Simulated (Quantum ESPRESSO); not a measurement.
A self-consistent single point of the (001) slab of PtTe2 (cut from a parent of space group no. 164; 3 atoms in the cell) with Quantum ESPRESSO.

Method: PBE, GBRV 1.5 ultrasoft (PBE) pseudopotentials (plane waves; Quantum ESPRESSO).

```
CELL_PARAMETERS angstrom
      4.03000     0.00000     0.00000
     -2.01500     3.49008     0.00000
      0.00000     0.00000    16.65180
ATOMIC_POSITIONS crystal
  Te 0.32704 0.65852 0.58035
  Te 0.67387 0.34200 0.41804
  Pt 0.99910 0.99948 0.50161
```

Reference input (self-consistent single point, DFT, PBE, plane waves, GBRV 1.5 ultrasoft (PBE) pseudopotentials): ecutwfc = 40 Ry; ecutrho = 320 Ry; occupations = smearing; smearing = fermi-dirac; degauss = 0.0036749 Ry; mixing_mode = local-TF; potentials = {Te: te_pbe_v1.uspp.F.UPF, Pt: pt_pbe_v1.4.uspp.F.UPF}; K_POINTS = automatic 6 6 1 0 0 0; conv_thr = 1e-10 Ry; mixing_beta = 0.4. This run's input differs from it in these lines:

```diff
@@ -35,3 +35,3 @@
 K_POINTS {automatic}
-6 6 1  0 0 0
+5 5 1  0 0 0
```

Output, abridged:

```
     Self-consistent Calculation

     iteration #  1     ecut=    40.00 Ry     beta= 0.40

     negative rho (up, down):  1.743E-01 0.000E+00

     total energy              =    -263.74742806 Ry
     estimated scf accuracy    <       1.83814917 Ry

     iteration #  2     ecut=    40.00 Ry     beta= 0.40

     negative rho (up, down):  1.686E-01 0.000E+00

     total energy              =    -263.66564394 Ry
     estimated scf accuracy    <       0.43645106 Ry

     iteration #  3     ecut=    40.00 Ry     beta= 0.40

     negative rho (up, down):  1.770E-01 0.000E+00

     total energy              =    -263.75245927 Ry
     estimated scf accuracy    <       0.01573338 Ry

   [... 12 blocks of this kind left out ...]

     iteration # 16     ecut=    40.00 Ry     beta= 0.40

     negative rho (up, down):  1.767E-01 0.000E+00

     total energy              =    -263.75548081 Ry
     estimated scf accuracy    <          2.5E-10 Ry

     iteration # 17     ecut=    40.00 Ry     beta= 0.40

     negative rho (up, down):  1.767E-01 0.000E+00
     End of self-consistent calculation

     the Fermi energy is     0.3822 ev

!    total energy              =    -263.75548081 Ry
     estimated scf accuracy    <          1.3E-11 Ry
     smearing contrib. (-TS)   =      -0.00000714 Ry
     internal energy E=F+TS    =    -263.75547367 Ry

     convergence has been achieved in  17 iterations

     negative rho (up, down):  1.767E-01 0.000E+00

     Forces acting on atoms (cartesian axes, Ry/au):

     atom    1 type  1   force =     0.00250458    0.01012085    0.03246714
     atom    2 type  1   force =    -0.00394497   -0.01016924   -0.01146117
     atom    3 type  2   force =     0.00144039    0.00004839   -0.02100597

     Total force =     0.043087     Total SCF correction =     0.000006

     negative rho (up, down):  1.767E-01 0.000E+00
          total   stress  (Ry/bohr**3)                   (kbar)     P=        9.35
   0.00004506  -0.00000562   0.00001048            6.63       -0.83        1.54
  -0.00000562   0.00008054   0.00003276           -0.83       11.85        4.82
   0.00001048   0.00003276   0.00006501            1.54        4.82        9.56

   JOB DONE.
```

The run converged in 17 iterations. Against the reference run the free energy rises by 14.2 meV/atom, the largest force goes from 0.856 to 0.877 eV/Å and the gap on the mesh goes from 0.960 to 0.748 eV.

The starting cell has typed, rounded lattice constants, without a prior relaxation at this level. The slab is cut from that crystal, and its faces are unrelaxed. Its atoms were displaced at random. Spin-orbit coupling is off. Spin polarisation is off, though cut faces can carry moments; a gap of a slab can lie between surface states.

Cost on one core of a shared machine: roughly 2 min.
